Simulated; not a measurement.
Start of a relaxation of PtS2 on HfS2 (HfS2 octahedral (1T); PtS2 octahedral (1T); facing S atop S, which symmetry holds and which is mostly a maximum against sliding; layers strained to one cell):

```xyz
6
Lattice="3.6177 0.0000 0.0000 -1.8089 3.1330 0.0000 0.0000 0.0000 26.4600" Properties=species:S:1:pos:R:3 pbc="T T T"
S      1.8089     1.0443     9.0000
Hf     0.0000     0.0000    10.4500
S      0.0000     2.0887    11.9000
S      0.0000     2.0887    15.0000
Pt     1.8089     1.0443    16.2300
S      0.0000     0.0000    17.4600
```

Level of theory: PBE+D3(BJ) (plane waves to 420 eV, PAW). Scalar-relativistic, without spin–orbit coupling. Its k-point mesh 9×9×1, Fermi–Dirac width 0.01 eV. A dipole correction is on.

Held fixed: the whole cell; free forces relaxed under 0.012 eV/Å.

**Question.** What does it relax into, and how much energy is released?

**Answer.** The energy falls by 0.048 eV, and the end has space group P3m1, which the start had and the run cannot lower; the largest move of an atom within the cell is 0.190 Å (S4).

```xyz
6
Lattice="3.6177 0.0000 0.0000 -1.8089 3.1330 0.0000 0.0000 0.0000 26.4600" Properties=species:S:1:pos:R:3 pbc="T T T"
S      1.8089     1.0443     8.8397
Hf     0.0000     0.0000    10.2955
S      0.0000     2.0887    11.7474
S      0.0000     2.0887    15.1896
Pt     1.8089     1.0443    16.3841
S      0.0000     0.0000    17.5837
```
